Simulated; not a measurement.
Output of an unnamed-code run (abridged):

```
WARN basis.ecutwfc = 420 eV, the default
WARN dft: RAYON_NUM_THREADS=1 ignored (pool sized by the plan → 1); use --threads N
Pseudopotentials: kind: paw
Pseudopotential: Ca, paw, valence charge 10
Pseudopotential: In, paw, valence charge 13
Crystal: 4 atoms, lattice volume = 131.499 Å³
Basis set: ecut = 420 eV, 2637 PW (Γ)
Bands: 26, of which v1, the nominal top of the filled ones, is band 22 counted from 1 (21 counted from 0)
Symmetry: 48 space group operations
Space group: Fm-3m (ITA 225), of the structure as read, at distance tolerance 5.1e-5 Å
k-points: 10 of 125
PAW frozen core: Ca, regenerated for the run's functional, and the local potential with it
PAW frozen core: In, regenerated for the run's functional, and the local potential with it
Initial density: superposition of atomic densities (chi_scale 0.1, normalization cell, long waves kept (reshape's long-wave potential 0.00 eV rms))
Initial wavefunctions: pseudopotential atomic-orbital guess
Eigensolver: davidson
Functional: x = slater, c = lda
SCF iter   1: F=—  HF=-10777.372689 eV  |F-HF|=—  |Δ(HF+E_count)|=         —  Δρ=3.50e-2  dr2=3.56e0  ethr=3.10e-3  ⟨swp⟩=9.2  Hψ=1342  notcnv=0
all-band conjugate gradients solve this SCF's bands
preconditioner: auto → Kerker (q_TF=auto, 2.265 Å⁻¹)
SCF iter   2: F=—  HF=-10776.336374 eV  |F-HF|=—  |Δ(HF+E_count)|=    1.04e0  Δρ=1.52e-2  dr2=7.32e-1  ethr=3.10e-3  ⟨swp⟩=2.2  Hψ=480  notcnv=0
SCF iter   3: F=—  HF=-10776.134774 eV  |F-HF|=—  |Δ(HF+E_count)|=   2.02e-1  Δρ=5.27e-3  dr2=5.77e-2  ethr=1.70e-3  ⟨swp⟩=2.3  Hψ=386  notcnv=0
SCF iter   4: F=—  HF=-10776.120965 eV  |F-HF|=—  |Δ(HF+E_count)|=   1.38e-2  Δρ=9.82e-4  dr2=1.88e-3  ethr=1.34e-4  ⟨swp⟩=2.0  Hψ=409  notcnv=0
SCF iter   5: F=—  HF=-10776.120987 eV  |F-HF|=—  |Δ(HF+E_count)|=   2.19e-5  Δρ=3.33e-4  dr2=3.07e-4  ethr=4.36e-6  ⟨swp⟩=2.0  Hψ=308  notcnv=0
SCF iter   6: F=—  HF=-10776.120963 eV  |F-HF|=—  |Δ(HF+E_count)|=   2.43e-5  Δρ=3.60e-5  dr2=1.34e-6  ethr=7.13e-7  ⟨swp⟩=2.0  Hψ=316  notcnv=0
SCF iter   7: F=—  HF=-10776.120954 eV  |F-HF|=—  |Δ(HF+E_count)|=   8.56e-6  Δρ=8.36e-6  dr2=1.25e-7  ethr=2.33e-10  ⟨swp⟩=8.6  Hψ=1401  notcnv=0
SCF iter   8: F=-10776.120954 eV  HF=-10776.120954 eV  |F-HF|=3.27e-9  |Δ(HF+E_count)|=   1.67e-8  Δρ=2.74e-6  dr2=1.50e-8  ethr=2.33e-10  ⟨swp⟩=5.5  Hψ=949  notcnv=0
SCF 1 converged in 8 iterations: F = -10776.120954 eV  dr2 = 1.50e-8
SCF converged after 8 iterations
Free energy (F): -10776.120954 eV
Harris-Foulkes:  -10776.120954 eV  (|F-HF|=3.27e-9)
Internal energy: -10776.028320 eV  (E = F + TS)
E sigma→0 (E₀):  -10776.074637 eV
Entropy (-TS):   -0.092634 eV (-23.158 meV/atom)
Fermi energy:    6.797384 eV
--- Per-component energies (eV) ---
  E_band       = -521.776802
  E_kinetic    = 976.313297
  E_local      = -3520.759541  (includes V_loc(G=0)·N_el)
  E_nonlocal   = 609.825219
  E_hartree    = 1235.381903
  E_xc         = -517.716907
  E_vxc        = -560.466284  (∫ρ·V_xc dr)
  E_paw        = -6537.156946  (= ΣΔE_a)
  E_vpaw       = -497.455207  (= ΣTr[D̂ρ^β])
  E_aug_tail   = 0.000064  (compensation charges beyond the density's cutoff)
  E_ewald      = -3023.049442
  E_core_change = 1.134033  (= ΣΔE_core)
  E_smearing   = -0.092634  (= −TS)
  E_closure    = -0.000000  (closes the sum)
  Σ components = -10776.120954   (vs F -10776.120954, Δ=0.00e0)
--- Forces (eV/Å), atoms counted from 1 ---
  atom   1  Ca     0.00000000     0.00000000    -0.00000000
   [... zero for the other atoms too ...]
  max |Σ_I F_I| component: 9.25e-18 eV/Å
--- Stress (GPa, compression-positive) ---
       -2.769140       0.000000       0.000000
       -0.000000      -2.769140       0.000000
       -0.000000       0.000000      -2.769140
  P = ⅓ Tr σ = -2.7691 GPa (-27.691 kbar)
  The stress holds the Pulay correction. Without it, at fixed plane waves, as pw.x and ABINIT print it: P = -2.7757 GPa
--- Band table (eV; the first three rows and the last of 10) ---
  k-point 0: bands = ["-34.8232", "-34.4736", "-34.4662", "-16.0970", "-16.0970", "-16.0970", "-15.7516", "-15.7516", "-15.7516", "-15.6862", "-15.6862", "-15.6862", "-7.0783", "-7.0783", "-7.0783", "-7.0603", "-7.0603", "0.7234", "6.2848", [...]
  k-point 1: bands = ["-34.8226", "-34.4733", "-34.4671", "-16.1004", "-16.1004", "-16.0980", "-15.7447", "-15.7447", "-15.7376", "-15.7008", "-15.6899", "-15.6899", "-7.0793", "-7.0782", "-7.0782", "-7.0599", "-7.0599", "0.9667", "5.1338", [...]
  k-point 2: bands = ["-34.8216", "-34.4720", "-34.4695", "-16.1056", "-16.1056", "-16.0976", "-15.7312", "-15.7312", "-15.7252", "-15.7162", "-15.6984", "-15.6984", "-7.0810", "-7.0781", "-7.0781", "-7.0592", "-7.0592", "1.5052", "4.0070", [...]
  k-point 9: bands = ["-34.8210", "-34.4718", "-34.4703", "-16.1164", "-16.1049", "-16.0948", "-15.7554", "-15.7238", "-15.7163", "-15.7044", "-15.7001", "-15.6942", "-7.0810", "-7.0794", "-7.0778", "-7.0600", "-7.0586", "1.7831", "4.4126", [...]
```

The structure:

```
CELL_PARAMETERS angstrom
      0.00000     4.03612     4.03612
      4.03612     0.00000     4.03612
      4.03612     4.03612     0.00000
ATOMIC_POSITIONS crystal
  Ca 0.25000 0.25000 0.25000
  Ca 0.75000 0.75000 0.75000
  Ca 0.50000 0.50000 0.50000
  In 0.00000 0.00000 0.00000
```

### Question
What input produced this log?

### Answer
Other spellings and defaults could give the same log, and not every line can be read from it. The input that was run (DFT, LDA (PW92), plane waves, PAW files made with PBE):

Unnamed-code input:
```yaml
# Ca3In
crystal:
  lattice:
    - [0.000000, 4.036120, 4.036120]
    - [4.036120, 0.000000, 4.036120]
    - [4.036120, 4.036120, 0.000000]
  atoms:
    - { symbol: Ca, position_ang: [2.018060, 2.018060, 2.018060] }
    - { symbol: Ca, position_ang: [6.054180, 6.054180, 6.054180] }
    - { symbol: Ca, position_ang: [4.036120, 4.036120, 4.036120] }
    - { symbol: In, position_ang: [0.000000, 0.000000, 0.000000] }
kpoints:
  mp_grid:
    grid: [5, 5, 5]
hamiltonian:
  xc: lda
  pseudopotentials:
    paw: { folder: ./paw }
    kind: paw
scf:
  occupations:
    method: fermi_dirac
    width: 0.1
output:
  forces: true
  eigenvalues: true
  stress: true
```

The starting cell comes from a database of computed structures (which also holds hypothetical and non-ambient phases and stackings), without a prior relaxation at this level. The unnamed code's pressure includes its estimate of the finite-basis (Pulay) stress.

The unnamed code is a quantum-chemistry and plane-wave program.
